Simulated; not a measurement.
## A computed series for Mg2Ge: response to strain

Take Mg2Ge in the anti-fluorite structure (space group Fm-3m, No. 225; a = 6.364 Å) as the base. Axes: x, y, z lie along the cube axes.

Strains are applied to the cell and any free atomic positions relax.

Level of theory: plane-wave PAW DFT at the PBEsol level (unnamed code 420 eV), no spin-orbit coupling.

Notes on the quantities. pressure: mean of the normal stresses, compression positive; energy relative to the base: free energy F.

| change | shortest interatomic distance | pressure | energy relative to the base | band gap |
|---|---|---|---|---|
| base | 2.756 Å | 0.0 GPa | 0 meV/atom | 0.08 eV |
| uniaxial strain ε_zz = −2.50 % | 2.733 Å | 1.4 GPa | +4.9 meV/atom | zero |
| uniaxial strain ε_zz = −2.00 % | 2.738 Å | 1.1 GPa | +3.1 meV/atom | zero |
| uniaxial strain ε_zz = −1.00 % | 2.747 Å | 0.5 GPa | +0.8 meV/atom | zero |
| uniaxial strain ε_zz = +0.50 % | 2.760 Å | -2.6 kbar | +0.2 meV/atom | 0.07 eV |
| uniaxial strain ε_zz = +1.00 % | 2.765 Å | -5.1 kbar | +0.7 meV/atom | 0.06 eV |
| uniaxial strain ε_zz = +1.50 % | 2.770 Å | -7.5 kbar | +1.7 meV/atom | 0.05 eV |
| uniaxial strain ε_zz = +2.00 % | 2.774 Å | -1.0 GPa | +2.9 meV/atom | zero |
| uniaxial strain ε_zz = +2.50 % | ? | ? | ? | zero |
| uniaxial strain ε_zz = +3.00 % | 2.784 Å | -1.4 GPa | +6.5 meV/atom | zero |

Question: Fill in the withheld entries from the trend.

Answer: 
- uniaxial strain ε_zz = +2.50 %, shortest interatomic distance: 2.779 Å
- uniaxial strain ε_zz = +2.50 %, pressure: -1.2 GPa
- uniaxial strain ε_zz = +2.50 %, energy relative to the base: +4.5 meV/atom

Whether these cells are dynamically stable was not tested. The final runs are not spin-polarised. Gaps under 0.05 eV, about the width of the smearing, are given as zero. A zero or small gap of Mg2Ge can be the functional's error rather than a property of the material.
